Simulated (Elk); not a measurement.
# Worked example: self-consistent single point of W2C (P-3m1, 3 atoms in the cell) in Elk

Method: PBE, all-electron FP-LAPW, Elk's shipped species files, APW+lo basis with extra local orbitals (Elk 10.2.4).

Input as run:

```
tasks
  0

xctype
  20

tforce
  .true.

rgkmax
  7.5

gmaxvr
  18.0

lmaxapw
  10

lmaxo
  8

nxlo
  2

lorbcnd
  .true.

lradstp
  2

nrmtscf
  2.0

lmaxi
  4

stype
  0

swidth
  0.00367493

maxscl
  100

scale
  5.861309794

avec
    1.0000000000    0.0000000322    0.0000000000
   -0.5000000279    0.8660253877    0.0000000000
    0.0000000000    0.0000000000    1.5238937762

sppath
  'species/'

atoms
  2
  'W.in'
  2
  0.3333333333  0.6666666667  0.7463300000    0.0 0.0 0.0
  0.6666666667  0.3333333333  0.2536700000    0.0 0.0 0.0
  'C.in'
  1
  0.0000000000  0.0000000000  0.0000000000    0.0 0.0 0.0

ngridk
  10 10 6
```

Output, abridged:

```
│ Elk code version 10.2.4 │

All units are atomic (Hartree, Bohr, etc.)

│ Ground-state run starting from atomic densities │

Lattice vectors :
   5.861309794      0.1887341754E-06   0.000000000
  -2.930655061       5.076043087       0.000000000
   0.000000000       0.000000000       8.932013515

Unit cell volume      :    265.7476028
Brillouin zone volume :   0.9334052717

Muffin-tin inner radius fraction :   0.1000000000E-01

Nuclei treated as point charges

Species :    1 (W)
 parameters loaded from : W.in
 name : tungsten
 nuclear charge    :   -74.00000000
 electronic charge :    74.00000000
 atomic mass :    335119.8190
 muffin-tin radius :    2.448491049
 number of radial points in muffin-tin :   1399
 atomic positions (lattice), magnetic fields (Cartesian) :
   1 :   0.33333333 -0.33333333 -0.25367000    0.00000000  0.00000000  0.00000000
   2 :  -0.33333333  0.33333333  0.25367000    0.00000000  0.00000000  0.00000000

Species :    2 (C)
 parameters loaded from : C.in
 name : carbon
 nuclear charge    :   -6.000000000
 electronic charge :    6.000000000
 atomic mass :    21894.16672
 muffin-tin radius :    1.574029960
 number of radial points in muffin-tin :    599
 atomic positions (lattice), magnetic fields (Cartesian) :
   1 :   0.00000000  0.00000000  0.00000000    0.00000000  0.00000000  0.00000000

Total number of atoms per unit cell :    3

Spin treatment :
 spin-unpolarised

Number of Bravais lattice symmetries :   24
Number of crystal symmetries         :   12
Crystal has inversion symmetry
Real symmetric eigensolver will be used

k-point grid :     10    10     6
k-point offset :    0.000000000       0.000000000       0.000000000
k-point set is reduced with full crystal symmetry group
Total number of k-points :       72

Muffin-tin radius times maximum |G+k| :    7.500000000
 using average radius
Maximum |G+k| for APW functions       :    3.477044981
   [... lines left out ...]
 potential will be trimmed for |G| > 2 gkmax
Constant for pseudocharge density :   11
Radial integration step length :    2

G-vector grid sizes :     35    35    54
Number of G-vectors :    26211

Maximum angular momentum used for
 APW functions                      :   10
 outer part of muffin-tin           :    8
 inner part of muffin-tin           :    4

Total nuclear charge    :   -154.0000000
Total core charge       :    94.00000000
Total valence charge    :    60.00000000
Total excess charge     :    0.000000000
Total electronic charge :    154.0000000

Effective Wigner radius, rₛ :   0.7440806462

Number of empty states         :   12
Total number of valence states :   42
Total number of core states    :   94

Conduction state local-orbitals added automatically
Total number of local-orbitals :  364

Exchange-correlation functional :     20     0     0
 Perdew-Burke-Ernzerhof, Phys. Rev. Lett. 77, 3865 (1996)
 gradient requirement :    1
 generalised gradient approximation (GGA)

Smearing type :    0
 Gaussian
Smearing width :   0.3674930000E-02
Effective electronic temperature (K) :    1160.451112

Mixing type :    3
 Broyden mixing, J. Phys. A: Math. Gen. 17, L317 (1984)

Kohn-Sham potential initialised from atomic data
│ Self-consistent loop started │
│ Loop number : 1 │
 total energy                :     -32360.1593732
│ Loop number : 2 │
 total energy                :     -32361.0698284
RMS change in Kohn-Sham potential (target) :    1.222371782     (  0.1000000000E-05)
Absolute change in total energy (target)   :   0.9104552219     (  0.1000000000E-03)
│ Loop number : 3 │
 total energy                :     -32360.6285587
RMS change in Kohn-Sham potential (target) :    1.209194462     (  0.1000000000E-05)
Absolute change in total energy (target)   :   0.2136558496     (  0.1000000000E-03)
│ Loop number : 4 │
 total energy                :     -32365.6764334
RMS change in Kohn-Sham potential (target) :   0.6714609035     (  0.1000000000E-05)
Absolute change in total energy (target)   :    4.994460709     (  0.1000000000E-03)
│ Loop number : 5 │
 total energy                :     -32368.3237913
RMS change in Kohn-Sham potential (target) :   0.2313383618     (  0.1000000000E-05)
Absolute change in total energy (target)   :    3.895973080     (  0.1000000000E-03)
   [... lines left out ...]
Absolute change in total energy (target)   :   0.5479433104E-02 (  0.1000000000E-03)
│ Loop number : 14 │
 total energy                :     -32370.4480547
RMS change in Kohn-Sham potential (target) :   0.6303172016E-05 (  0.1000000000E-05)
Absolute change in total energy (target)   :   0.1661399183E-02 (  0.1000000000E-03)
│ Loop number : 15 │
 total energy                :     -32370.4481214
RMS change in Kohn-Sham potential (target) :   0.2307811759E-05 (  0.1000000000E-05)
Absolute change in total energy (target)   :   0.3486447313E-03 (  0.1000000000E-03)
│ Loop number : 16 │
 total energy                :     -32370.4480635
RMS change in Kohn-Sham potential (target) :   0.5401123701E-06 (  0.1000000000E-05)
Absolute change in total energy (target)   :   0.1450622549E-03 (  0.1000000000E-03)
│ Loop number : 17 │
 total energy                :     -32370.4480552
RMS change in Kohn-Sham potential (target) :   0.1444970767E-06 (  0.1000000000E-05)
Absolute change in total energy (target)   :   0.4463141522E-04 (  0.1000000000E-03)
Convergence targets achieved

│ Loop number : 18 │

Energies :
 Fermi                       :     0.546609248994
 sum of eigenvalues          :     -19795.8098507
 electron kinetic            :      36466.0578739
 core electron kinetic       :      35179.7924621
 Coulomb                     :     -68180.2903573
 Coulomb potential           :     -55403.4868981
 nuclear-nuclear             :     -2580.95990900
 electron-nuclear            :     -75795.1739985
 Hartree                     :      10195.8435502
 Madelung                    :     -40478.5469082
 xc potential                :     -858.380826481
 exchange                    :     -646.989742881
 correlation                 :     -9.22581911524
 total energy                :     -32370.4480454

Density of states at Fermi energy :    73.14528744
 (states/Hartree/unit cell)

Estimated indirect band gap :   0.5838812117E-03
 from k-point     42 to k-point     53
Estimated direct band gap   :   0.1315283811E-01
 at k-point     39

Charges :
 core                        :    94.00000000
 valence                     :    60.00000000
 interstitial                :    5.656604902
 muffin-tins (core leakage)
  species :    1 (W)
   atom    1                 :    71.82151914     (  0.1491099098E-05)
   atom    2                 :    71.82151914     (  0.1491099098E-05)
  species :    2 (C)
   atom    1                 :    4.700356813     (  0.2665818707E-04)
 total in muffin-tins        :    148.3433951
 total calculated charge     :    153.9999788
 total charge                :    154.0000000
 error                       :   0.2122341130E-04

│ Self-consistent loop stopped │

Forces :
 species :    1 (W)
  atom :    1
   Hellmann-Feynman          :    -0.00000000   -0.00000000    0.57730349
   IBS                       :     0.00000000    0.00000000   -0.57281832
   total force               :    -0.00000000    0.00000000    0.00448517
   total magnitude           :     0.00448517
  atom :    2
   Hellmann-Feynman          :     0.00000000    0.00000000   -0.57730349
   IBS                       :    -0.00000000   -0.00000000    0.57281832
   total force               :     0.00000000   -0.00000000   -0.00448517
   total magnitude           :     0.00448517
 species :    2 (C)
  atom :    1
   Hellmann-Feynman          :     0.00000000    0.00000000    0.00000000
   IBS                       :     0.00000000    0.00000000    0.00000000
   total force               :     0.00000000    0.00000000    0.00000000
   total magnitude           :     0.00000000
```

The run converged in 18 iterations. The count includes the last loop, which Elk runs after its targets are met.

The starting cell comes from a database of computed structures (which also holds hypothetical and non-ambient phases and stackings), without a prior relaxation at this level. Its lattice was rescaled by a random factor within 2.5 % of one. Spin-orbit coupling is off. Spin polarisation is off. Values depend on the basis (sphere radii, cutoffs, local orbitals), which need not be converged. The log's line on a gap gives a spacing of levels on this mesh, which the program prints for metals too.

Cost on one core of a shared machine: roughly 4 min.
